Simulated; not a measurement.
```yaml
crystal:
  lattice:
    - [4.60327, 0.00000, 0.00000]
    - [0.00000, 6.51000, 0.00000]
    - [0.00000, 0.00000, 32.42245]
  atoms:
    - { symbol: Mg, position: [0.00000, 0.99994, 0.00025] }
    - { symbol: Te, position: [0.50000, 0.24731, 0.00070] }
    - { symbol: Mg, position: [0.50000, 0.49964, 0.07122] }
    - { symbol: Te, position: [0.00000, 0.74897, 0.07110] }
    - { symbol: Mg, position: [0.00000, 0.99915, 0.14206] }
    - { symbol: Te, position: [0.50000, 0.24897, 0.14211] }
    - { symbol: Mg, position: [0.50000, 0.49908, 0.21306] }
    - { symbol: Te, position: [0.00000, 0.74901, 0.21303] }
    - { symbol: Mg, position: [0.00000, 0.99909, 0.28399] }
    - { symbol: Te, position: [0.50000, 0.24901, 0.28401] }
    - { symbol: Mg, position: [0.50000, 0.49912, 0.35496] }
    - { symbol: Te, position: [0.00000, 0.74903, 0.35496] }
    - { symbol: Mg, position: [0.00000, 0.99909, 0.42592] }
    - { symbol: Te, position: [0.50000, 0.24901, 0.42591] }
    - { symbol: Mg, position: [0.50000, 0.49908, 0.49686] }
    - { symbol: Te, position: [0.00000, 0.74901, 0.49689] }
    - { symbol: Mg, position: [0.00000, 0.99915, 0.56785] }
    - { symbol: Te, position: [0.50000, 0.24897, 0.56781] }
    - { symbol: Mg, position: [0.50000, 0.49964, 0.63869] }
    - { symbol: Te, position: [0.00000, 0.74897, 0.63882] }
    - { symbol: Mg, position: [0.00000, 0.99994, 0.70967] }
    - { symbol: Te, position: [0.50000, 0.24731, 0.70921] }
    - { symbol: Cd, position: [0.50000, 0.49965, 0.78158] }
    - { symbol: Te, position: [0.00000, 0.75761, 0.78147] }
    - { symbol: Cd, position: [0.00000, 0.00011, 0.85496] }
    - { symbol: Te, position: [0.50000, 0.25689, 0.85496] }
    - { symbol: Cd, position: [0.50000, 0.49965, 0.92834] }
    - { symbol: Te, position: [0.00000, 0.75761, 0.92844] }
```

Values marked by level come from PBE (plane waves to 420 eV, PAW); HSE06 (plane waves to 420 eV, PAW). Geometries and values that name no level are of the first. No spin–orbit coupling; with elements this heavy it can move edges by tenths of an eV. Its k-point mesh 5×4×1, Fermi–Dirac width 0.01 eV. HSE06 ran on meshes of its own (4×3×1); its edges and gaps are taken over the mesh and over extra points off it, mostly where PBE has its edges.

### Question
This cell holds two materials in layers. Name them, and give its gap.

### Answer
A (110) superlattice of 11 layers of MgTe and 3 of CdTe (both in the zinc blende type), in-plane lattice that of MgTe; the cell holds Mg11Te14Cd3 (MgTe held in this type, which need not be the stable form).
| Item | Result |
|---|---|
| strain of bulk CdTe held on this lattice, in plane and along the normal | -1.63 %, then +1.51 % |
| PBE gap of the superlattice over the mesh and listed points off it | 1.43 eV |
| HSE06 gap of the superlattice over the mesh and listed points off it | 2.25 eV |
